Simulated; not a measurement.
**Convergence study of the plane-wave cutoff for Sn (R-3m, 2 atoms in the cell)**

```
CELL_PARAMETERS angstrom
      0.00000     3.25423     3.25423
      3.25423     0.00000     3.25423
      3.25423     3.25423     0.00000
ATOMIC_POSITIONS crystal
  Sn 0.00443 0.00443 0.00443
  Sn 0.25000 0.25000 0.25000
```

Method: PBE (plane waves, PAW).

Base settings: basis.ecutwfc = 420 eV; kpoints.mp_grid.grid = 7 7 7; hamiltonian.xc = pbe; hamiltonian.pseudopotentials = {kind: paw} (the program's default PAW files); scf.occupations.method = fermi_dirac; scf.occupations.width = 0.02 eV.

The second cell is the first with its lattice scaled by 0.98.

The mesh stays at the base's, so the ladder's end is converged at best in this setting alone.

The first pressure column holds the program's estimate of the finite-basis (Pulay) stress, which hides part of the cutoff error; the other is without it.

Only quantities that move along the ladder and can be compared are tabulated.

The count of work is k-points × plane waves × bands × iterations; it is no time. 

The starting cell has typed, rounded lattice constants, without a prior relaxation at this level. Its lattice was rescaled by up to half a per cent. One atom was moved a little off its site on purpose.

Steps (basis.ecutwfc): 145 eV; 170 eV; 190 eV; 210 eV; 230 eV; 250 eV; 295 eV; 335 eV; 380 eV; 420 eV; 460 eV; 505 eV; 565 eV; 630 eV; 735 eV; 840 eV; 1010 eV.

### Question
What is the coarsest basis.ecutwfc that holds the energy of the compressed cell less the first within 2 meV/atom of the last step, with all finer ones?

### Answer
335 eV, at 0.16 of the last step's count of work; the step before is off by 3.5 meV/atom.

### Question
What is the coarsest basis.ecutwfc that holds the free energy within 0.5 meV/atom of the last step, with all finer ones?

### Answer
460 eV, at 0.25 of the last step's count of work; the step before is off by 1.0 meV/atom.

### Question
What is the coarsest basis.ecutwfc that holds the pressure without the Pulay estimate within 1 GPa of the last step, with all finer ones?

### Answer
335 eV, at 0.16 of the last step's count of work; the step before is off by 2.6 GPa.

```tsv
basis.ecutwfc	free energy less the last step's (meV/atom)	energy of the compressed cell less the first (meV/atom)	pressure (GPa)	pressure without the Pulay estimate (GPa)	largest difference of a force vector from the last step's (eV/Å)	count of work / last
145 eV	49166.87	715.70	-4.79	-856.75	0.521	0.056
170 eV	17983.20	166.78	3.61	-383.65	0.250	0.066
190 eV	7812.11	43.95	5.16	-190.60	0.146	0.082
210 eV	3400.58	-29.45	0.36	-92.72	0.006	0.11
230 eV	1415.62	49.14	2.95	-42.05	0.066	0.092
250 eV	563.02	59.07	3.28	-17.33	0.029	0.10
295 eV	52.36	59.98	3.01	0.28	0.003	0.16
335 eV	5.95	56.85	2.87	2.59	0.001	0.16
380 eV	1.91	56.68	2.85	2.83	0.000	0.21
420 eV	1.02	56.59	2.85	2.82	0.000	0.23
460 eV	0.39	56.52	2.84	2.83	0.000	0.25
505 eV	0.18	56.48	2.84	2.84	0.000	0.31
565 eV	0.12	56.48	2.84	2.84	0.000	0.36
630 eV	0.07	56.47	2.84	2.84	0.000	0.42
735 eV	0.04	56.47	2.84	2.84	0.000	0.53
840 eV	0.03	56.47	2.84	2.84	0.000	0.65
1010 eV	0.00	56.47	2.84	2.84	0.000	1.0
```

The energy difference between the two cells stays within 1 meV/atom of the last step's from 335 eV on, the total only from 460 eV on: much of the error is common to both cells and cancels.

At the lowest cutoff the pressure without the Pulay estimate lies 860 GPa under the last step's, the usual sign of Pulay stress in an incomplete plane-wave basis.

Keys are those of the program.
